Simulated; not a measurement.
An unnamed-code run: Ti with a change (tensor shear ε_yz = −1.83 %); PBE (unnamed code; PAW; 420 eV plane waves; scalar-relativistic without spin-orbit coupling), earlier PAW set.

Input:

Unnamed-code input:
```yaml
crystal:
  lattice:
    - [2.9394973944, 0, 0]
    - [-1.4697486972, 2.5456794179, -0.0465859333]
    - [0, -0.0851657127, 4.6538640828]
  atoms:
    - { symbol: Ti, position: [0.3333333333, 0.6666666667, 0.75] }
    - { symbol: Ti, position: [0.6666666667, 0.3333333333, 0.25] }
basis: { ecutwfc: 420, ecutrho_ratio: 4, xc_grid: 2, fft_grid_basis: typed }
kpoints: { mp_grid: { grid: [23, 23, 13] } }
hamiltonian:
  xc: pbe
  dispersion: none
  pseudopotentials: { paw: { folder: ./paw }, kind: paw }
scf: { occupations: { method: fermi_dirac, width: 0.1 }, convergence: { dr2_threshold: 0.0000000002 } }
relax: { f_tol: 0.005, max_steps: 50 }
output: { forces: true, stress: true }
checkpoint: { write: state.ck, write_every: 1000 }
```

Output:

```
Relaxation: its limit of steps is 50 (relax.max_steps)
WARN dft: RAYON_NUM_THREADS=1 ignored (pool sized by the plan → 1); use --threads N
Pseudopotentials: kind: paw
Pseudopotential: Ti, paw, valence charge 12
Functional definition: PBE
Crystal: 2 atoms, lattice volume = 34.813 Å³
Basis set: ecut = 420 eV, 667 PW (Γ), exchange–correlation on 40×40×64 points (8 copies of the dense FFT grid, shifted against one another)
Bands: 16, of which v1, the nominal top of the filled ones, is band 12 counted from 1 (11 counted from 0)
Symmetry: 4 space group operations
Space group: C2/m (ITA 12), of the structure as read, at distance tolerance 3.3e-5 Å
k-points: 1800 of 6877
Initial density: superposition of atomic densities (chi_scale 0.1, normalization cell)
Initial wavefunctions: pseudopotential atomic-orbital guess
Eigensolver: davidson
Functional: x = pbe(κ = 0.804, μ = 0.2195149727645171), c = pbe(β = 0.06672455060314922)
SCF iter   1: F=—  HF=-4999.755375 eV  |F-HF|=—  |Δ(HF+E_count)|=         —  Δρ=5.85e-2  dr2=1.25e0  ethr=3.10e-3  ⟨swp⟩=3.3  Hψ=111649  notcnv=0
all-band conjugate gradients solve this SCF's bands
preconditioner: auto → none
SCF iter   2: F=—  HF=-4999.464731 eV  |F-HF|=—  |Δ(HF+E_count)|=   2.91e-1  Δρ=2.96e-2  dr2=3.40e-1  ethr=3.10e-3  ⟨swp⟩=2.5  Hψ=55689  notcnv=0
SCF iter   3: F=—  HF=-4999.366578 eV  |F-HF|=—  |Δ(HF+E_count)|=   9.82e-2  Δρ=1.76e-3  dr2=6.85e-4  ethr=1.42e-3  ⟨swp⟩=2.2  Hψ=44966  notcnv=0
SCF iter   4: F=—  HF=-4999.367214 eV  |F-HF|=—  |Δ(HF+E_count)|=   6.36e-4  Δρ=2.69e-4  dr2=1.66e-5  ethr=2.85e-6  ⟨swp⟩=2.0  Hψ=48699  notcnv=0
SCF iter   5: F=—  HF=-4999.367254 eV  |F-HF|=—  |Δ(HF+E_count)|=   3.93e-5  Δρ=2.28e-5  dr2=2.54e-7  ethr=6.90e-8  ⟨swp⟩=2.0  Hψ=35891  notcnv=0
SCF iter   6: F=—  HF=-4999.367254 eV  |F-HF|=—  |Δ(HF+E_count)|=   3.18e-7  Δρ=1.90e-5  dr2=5.24e-7  ethr=1.06e-9  ⟨swp⟩=2.0  Hψ=47024  notcnv=0
SCF iter   7: F=—  HF=-4999.367254 eV  |F-HF|=—  |Δ(HF+E_count)|=   1.27e-7  Δρ=3.34e-6  dr2=1.29e-8  ethr=1.06e-9  ⟨swp⟩=2.0  Hψ=42343  notcnv=0
SCF iter   8: F=-4999.367254 eV  HF=-4999.367254 eV  |F-HF|=1.07e-10  |Δ(HF+E_count)|=   2.95e-9  Δρ=6.12e-7  dr2=1.27e-10  ethr=1.00e-12  ⟨swp⟩=3.0  Hψ=104368  notcnv=0
SCF 1 converged in 8 iterations: F = -4999.367254 eV  dr2 = 1.27e-10
relax step   1: F+E_penalty+E_count = -4999.36725377 eV  Δ(F+E_penalty+E_count) = +0.000e0 eV  max|allowed force component| = 2.611e-3 eV/Å  Δτ_max = 0.0000 Å  (8 SCF iters, accepted)
the relaxation is at rest under the 4 symmetry operations that the run kept from its start: a minimum is not shown …
SCF converged after 8 iterations
Free energy (F): -4999.367254 eV
Harris-Foulkes:  -4999.367254 eV  (|F-HF|=1.07e-10)
Internal energy: -4999.289419 eV  (E = F + TS)
E sigma→0 (E₀):  -4999.328337 eV
Entropy (-TS):   -0.077835 eV (-38.917 meV/atom)
Fermi energy:    13.232792 eV
--- Per-component energies (eV) ---
  E_band       = -317.766498
  E_kinetic    = 562.108052
  E_local      = -1748.588381  (includes V_loc(G=0)·N_el)
  E_nonlocal   = 120.886086
  E_hartree    = 693.174112
  E_xc         = -232.269164
  E_vxc        = -290.838984  (∫ρ·V_xc dr)
  E_paw        = -2084.268772  (= ΣΔE_a)
  E_vpaw       = -347.681489  (= ΣTr[D̂ρ^β])
  E_aug_tail   = -0.000163  (compensation charges beyond the density's cutoff)
  E_ewald      = -2310.331189
  E_smearing   = -0.077835  (= −TS)
  E_closure    = 0.000000  (closes the sum)
  Σ components = -4999.367254   (vs F -4999.367254, Δ=0.00e0)
  [band-id]    e_kinetic+e_local+e_nonlocal+2·e_hartree+e_vxc+e_vpaw+e_augmentation_tail = -317.766654   (vs E_band -317.766498, Δ=-1.56e-4)
--- Forces (eV/Å), atoms counted from 1 ---
  atom   1  Ti     0.00000000    -0.00261105    -0.00071632
  atom   2  Ti     0.00000000     0.00261105     0.00071632
  max |Σ_I F_I| component: 4.34e-19 eV/Å
--- Stress (GPa, compression-positive) ---
       -0.068818       0.000000       0.000000
        0.000000       0.071972       1.441755
        0.000000       1.441755       0.067221
  P = ⅓ Tr σ = 0.0235 GPa (0.235 kbar)
  The stress holds the Pulay correction. Without it, at fixed plane waves, as pw.x and ABINIT print it: P = -0.0146 GPa
  The stress includes an estimate of the error left by incomplete SCF convergence (largest component 0.0003 GPa).
--- Band table ---
  band table: none
--- Relaxed structure (1 steps of the walk, 1 accepted, 0 SCFs on fresh bases) ---
  F+E_penalty+E_count = -4999.36725377 eV   max|allowed force component| = 2.611e-3 eV/Å
  atoms:
    - { symbol: Ti, position: [0.3333333333499999, 0.6666666667, 0.75] }
    - { symbol: Ti, position: [0.6666666666500001, 0.33333333330000003, 0.25] }
```

The cells carry an imposed strain or load. No phonon test of stability was made. All final runs are without spin polarisation. The cell was made from Ti in the hcp (Mg type) structure (space group P6_3/mmc, No. 194) by this change: tensor shear ε_yz = −1.83 %.
